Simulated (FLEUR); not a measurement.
Worked example: self-consistent single point of WSi₂ (I4mm, 3 atoms in the cell) in FLEUR.

Computed with PBE, all-electron FLAPW (FLEUR), scalar-relativistic valence.

```xyz
3
Lattice="-1.6002 1.6002 3.9033 1.6002 -1.6002 3.9033 1.6002 1.6002 -3.9033" Properties=species:S:1:pos:R:3 pbc="T T T"
Si     0.0000     0.0000     5.2413
Si     0.0000     0.0000     2.6152
W      0.0000     0.0000     0.0000
```

Reference input (self-consistent single point, DFT, PBE, all-electron FLAPW (FLEUR), scalar-relativistic valence): Kmax = 4.5 1/bohr; GmaxXC = 18 1/bohr; xcFunctional = pbe; jspins = 1; l_soc = F; mode = hist; fermiSmearingEnergy = 0.00367493 Htr; mesh (inpgen div1-3) = 7 7 7; inpgen gamma flag = false; Gmax = 18 1/bohr; numbands = 0; maxIterBroyd = 40. This run's input differs from it in these lines:

```diff
@@ -15,3 +15,3 @@
 &comp jspins=1 /
-&kpt div1=7 div2=7 div3=7 /
+&kpt div1=10 div2=10 div3=10 /
 &end /
```

Output (repeated stretches shortened):

```
 Iteration:     1   Distance:      10.47524101 me/bohr^3
 Iteration:     2   Distance:       9.70065558 me/bohr^3
 Iteration:     3   Distance:       4.86335539 me/bohr^3
 Iteration:     4   Distance:       1.29265968 me/bohr^3
 Iteration:     5   Distance:       1.19521786 me/bohr^3
   [... 9 lines left out ...]
 Iteration:    15   Distance:       0.00003795 me/bohr^3
 Iteration:    16   Distance:       0.00001184 me/bohr^3
 Iteration:    17   Distance:       0.00001032 me/bohr^3
 Iteration:    18   Distance:       0.00000101 me/bohr^3
 Reset of history
 Run finished successfully
 Stop message:
   Structural relaxation: new displacements generated

[file out, last iteration]
             iter=     19
[...]
          total density-effective poten   -2.8993571714E+04
          total charge density-energy d   -3.6736288991E+02
 Updated energy parameters for spin:           1
[...]
 fermi energy and band-weighting factors:
    0.805024    0.848363

[...]
FERMIE:
          first approx. to ef    (T=0)  :   0.540091 htr   (energy of the highest occ. eigenvalue)
          number of occ. states  (T=0)  :       1088
          first approx. to seigv (T=0)  :  -4.663447 htr
          sum of weights of occ. states :  11.000000
          sum of semicore charge        :   0.000000 e
FERHIS:  Fermi-Energy by histogram:
          bandgap                     :   0.000250 htr
   [... lines left out ...]
          charge neutrality (T=0)     :   0.000000    (zero if the highest occ. eigenvalue is "entirely" occupied)
     EF_NEWTON:  Adjust Fermi-Energy by Newton-Method.
 Direct bandgap for spin            1 :    1.2736051661889403E-002  Htr
 ---->    free energy=                    -16746.2524911682 htr
   [... lines left out ...]
 TOTAL FORCE FOR ATOM TYPE=  1  X=  0.000   Y=  0.000   Z= -4.847
                       FX_TOT= 0.000000 FY_TOT= 0.000000 FZ_TOT=-0.011129
 TOTAL FORCE FOR ATOM TYPE=  2  X=  0.000   Y=  0.000   Z=  4.942
                       FX_TOT= 0.000000 FY_TOT= 0.000000 FZ_TOT= 0.003260
 TOTAL FORCE FOR ATOM TYPE=  3  X=  0.000   Y=  0.000   Z=  0.000
                       FX_TOT= 0.000000 FY_TOT= 0.000000 FZ_TOT= 0.007835
```

The run converged in 18 iterations. FLEUR gives forces in its relaxation mode, with a further iteration, so its stop message speaks of a relaxation. Against the reference run the free energy hardly moves (within 1 meV/atom) and the largest force goes from 0.601 to 0.572 eV/Å.

The starting cell has typed, rounded lattice constants, without a prior relaxation at this level. Its lattice was rescaled by up to half a per cent. One atom was moved a little off its site on purpose. Spin-orbit coupling is off. Spin polarisation is off. Values depend on the basis (sphere radii, cutoffs, local orbitals), which need not be converged. The log's line on a gap gives a spacing of levels on this mesh, which the program prints for metals too.

Cost on one core of a shared machine: roughly 3 min.
